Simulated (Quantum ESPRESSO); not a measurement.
**A self-consistent single point of Cd₂SeS (P3m1, 4 atoms in the cell) with Quantum ESPRESSO**

Level of theory: PBEsol, GBRV 1.5 ultrasoft (PBESOL) pseudopotentials (plane waves; Quantum ESPRESSO).

The input file:

```fortran
&CONTROL
  calculation = 'scf',
  prefix = 'pwscf',
  outdir = './tmp/',
  pseudo_dir = './',
  tprnfor = .true.,
  tstress = .true.,
/
&SYSTEM
  ibrav = 4,
  A = 4.2972201815,
  C = 7.0071690000,
  nat = 4,
  ntyp = 3,
  ecutwfc = 40,
  ecutrho = 200,
  occupations = 'smearing',
  smearing = 'fermi-dirac',
  degauss = 0.000734986,
/
&ELECTRONS
  conv_thr = 1e-10,
  mixing_beta = 0.7,
/
ATOMIC_SPECIES
Cd   112.4140  cd_pbesol_v1.uspp.F.UPF
Se    78.9710  se_pbesol_v1.uspp.F.UPF
S     32.0600  s_pbesol_v1.4.uspp.F.UPF
ATOMIC_POSITIONS {angstrom}
Cd    0.0000000000    0.0000000000    3.4351244589
Cd    0.0000000000    2.4810012285    0.0675491092
Se    0.0000000000    2.4810012285    4.3847360018
S     0.0000000000    0.0000000000    0.8575373422
K_POINTS {automatic}
6 6 3  0 0 0
```

Output, abridged:

```
     G-vector sticks info
     --------------------
     sticks:   dense  smooth     PW     G-vecs:    dense   smooth      PW
     Sum         913     733    211                36071    25901    4055

     bravais-lattice index     =            4
     lattice parameter (alat)  =       8.1206  a.u.
     unit-cell volume          =     756.2146 (a.u.)^3
     number of atoms/cell      =            4
     number of atomic types    =            3
     number of electrons       =        36.00
     number of Kohn-Sham states=           22
     kinetic-energy cutoff     =      40.0000  Ry
     charge density cutoff     =     200.0000  Ry
     scf convergence threshold =      1.0E-10
     mixing beta               =       0.7000
     number of iterations used =            8  plain     mixing
     Exchange-correlation= SLA  PW   PSX  PSC
                           (   1   4  10   8   0   0   0)

     crystal axes: (cart. coord. in units of alat)
               a(1) = (   1.000000   0.000000   0.000000 )
               a(2) = (  -0.500000   0.866025   0.000000 )
               a(3) = (   0.000000   0.000000   1.630628 )

     reciprocal axes: (cart. coord. in units 2 pi/alat)
               b(1) = (  1.000000  0.577350 -0.000000 )
               b(2) = (  0.000000  1.154701  0.000000 )
               b(3) = (  0.000000 -0.000000  0.613261 )

     ./cd_pbesol_v1.uspp.F.UPF
     Pseudo is Ultrasoft + core correction, Zval = 12.0
     Using radial grid of  889 points,  6 beta functions with:
     Q(r) pseudized with  6 coefficients,  rinner =    1.000   1.000   1.000
                                                       1.000   1.000

     ./se_pbesol_v1.uspp.F.UPF
     Pseudo is Ultrasoft + core correction, Zval =  6.0
     Using radial grid of  877 points,  6 beta functions with:
     Q(r) pseudized with  8 coefficients,  rinner =    1.300   1.300   1.300
                                                       1.300   1.300

     ./s_pbesol_v1.4.uspp.F.UPF
     Pseudo is Ultrasoft + core correction, Zval =  6.0
     Using radial grid of  907 points,  6 beta functions with:
     Q(r) pseudized with  8 coefficients,  rinner =    1.300   1.300   1.300
                                                       1.300   1.300

     atomic species   valence    mass     pseudopotential
     Cd               12.00   112.41400     Cd( 1.00)
     Se                6.00    78.97100     Se( 1.00)
     S                 6.00    32.06000     S ( 1.00)

      6 Sym. Ops. (no inversion) found

   Cartesian axes

     site n.     atom                  positions (alat units)
         1        Cd     tau(   1) = (   0.0000000   0.0000000   0.7993829  )
         2        Cd     tau(   2) = (   0.0000000   0.5773503   0.0157193  )
         3        Se     tau(   3) = (   0.0000000   0.5773503   1.0203657  )
         4        S      tau(   4) = (   0.0000000   0.0000000   0.1995563  )

     number of k points=    17  Fermi-Dirac smearing, width (Ry)=  0.0007
                       cart. coord. in units 2pi/alat
        k(    1) = (   0.0000000   0.0000000   0.0000000), wk =   0.0185185
        k(    2) = (   0.0000000   0.0000000   0.2044202), wk =   0.0370370
        k(    3) = (   0.0000000   0.1924501   0.0000000), wk =   0.1111111
   [... 14 lines left out ...]

     Dense  grid:    36071 G-vectors     FFT dimensions: (  40,  40,  60)

     Smooth grid:    25901 G-vectors     FFT dimensions: (  36,  36,  54)

     Initial potential from superposition of free atoms

     starting charge      34.9998, renormalised to      36.0000

     negative rho (up, down):  4.662E-02 0.000E+00

     Self-consistent Calculation

     iteration #  1     ecut=    40.00 Ry     beta= 0.70
     Davidson diagonalization with overlap
     ethr =  1.00E-02,  avg # of iterations =  2.7

     Threshold (ethr) on eigenvalues was too large:
     Diagonalizing with lowered threshold

     Davidson diagonalization with overlap
     ethr =  5.33E-04,  avg # of iterations =  2.0

     negative rho (up, down):  4.498E-02 0.000E+00

     total energy              =    -296.36510787 Ry
     estimated scf accuracy    <       0.19484123 Ry

     iteration #  2     ecut=    40.00 Ry     beta= 0.70
     Davidson diagonalization with overlap
     ethr =  5.41E-04,  avg # of iterations =  2.1

     negative rho (up, down):  4.626E-02 0.000E+00

     total energy              =    -296.42956158 Ry
     estimated scf accuracy    <       0.11004411 Ry

     iteration #  3     ecut=    40.00 Ry     beta= 0.70
     Davidson diagonalization with overlap
     ethr =  3.06E-04,  avg # of iterations =  2.0

     negative rho (up, down):  4.659E-02 0.000E+00

     total energy              =    -296.45053093 Ry
     estimated scf accuracy    <       0.00167990 Ry

   [... 7 blocks of this kind left out ...]

     iteration # 11     ecut=    40.00 Ry     beta= 0.70
     Davidson diagonalization with overlap
     ethr =  2.54E-11,  avg # of iterations =  2.0

     negative rho (up, down):  4.676E-02 0.000E+00

     total energy              =    -296.45146512 Ry
     estimated scf accuracy    <          2.6E-10 Ry

     iteration # 12     ecut=    40.00 Ry     beta= 0.70
     Davidson diagonalization with overlap
     ethr =  7.18E-13,  avg # of iterations =  5.7

     negative rho (up, down):  4.676E-02 0.000E+00

     End of self-consistent calculation

          k = 0.0000 0.0000 0.0000 (  3237 PWs)   bands (ev):

    -7.5573  -7.1623  -2.9771  -2.9771  -2.9617  -2.8618  -2.8618  -2.6537
    -2.6537  -2.5498  -2.5498  -2.3068   0.5120   3.8647   3.8647   4.5901
     4.7527   4.7527   5.2879   6.9769  10.7015  10.7015

          k = 0.0000 0.0000 0.2044 (  3230 PWs)   bands (ev):

    -7.4749  -7.2428  -2.9725  -2.9725  -2.8880  -2.8743  -2.8743  -2.6408
    -2.6408  -2.5892  -2.5558  -2.5558   1.3480   3.0443   3.9752   3.9752
     4.6215   4.6215   6.5850   7.1102  10.3155  11.0810

   [... 15 blocks of this kind left out ...]

     the Fermi energy is     4.9708 ev

!    total energy              =    -296.45146512 Ry
     estimated scf accuracy    <          2.5E-11 Ry
     smearing contrib. (-TS)   =      -0.00000000 Ry
     internal energy E=F+TS    =    -296.45146512 Ry

     The total energy is F=E-TS. E is the sum of the following terms:
     one-electron contribution =     -85.53890414 Ry
     hartree contribution      =      68.44123886 Ry
     xc contribution           =    -115.78546522 Ry
     ewald contribution        =    -163.56833462 Ry

     convergence has been achieved in  12 iterations

     negative rho (up, down):  4.676E-02 0.000E+00

     Forces acting on atoms (cartesian axes, Ry/au):

     atom    1 type  1   force =     0.00000000   -0.00000000   -0.00121879
     atom    2 type  1   force =     0.00000000    0.00000000    0.00098637
     atom    3 type  2   force =     0.00000000   -0.00000000    0.00005549
     atom    4 type  3   force =     0.00000000    0.00000000    0.00017693

     Total force =     0.001579     Total SCF correction =     0.000011

     negative rho (up, down):  4.676E-02 0.000E+00
          total   stress  (Ry/bohr**3)                   (kbar)     P=      -29.12
  -0.00019779   0.00000000   0.00000000          -29.10        0.00        0.00
   0.00000000  -0.00019779   0.00000000            0.00      -29.10        0.00
   0.00000000   0.00000000  -0.00019836            0.00        0.00      -29.18

   JOB DONE.
```

The run converged in 12 iterations.

The starting cell comes from a database of computed structures (which also holds hypothetical and non-ambient phases and stackings), without a prior relaxation at this level. Its lattice was rescaled by a random factor within 2.5 % of one.

Cost on one core of a shared machine: roughly 70 s.
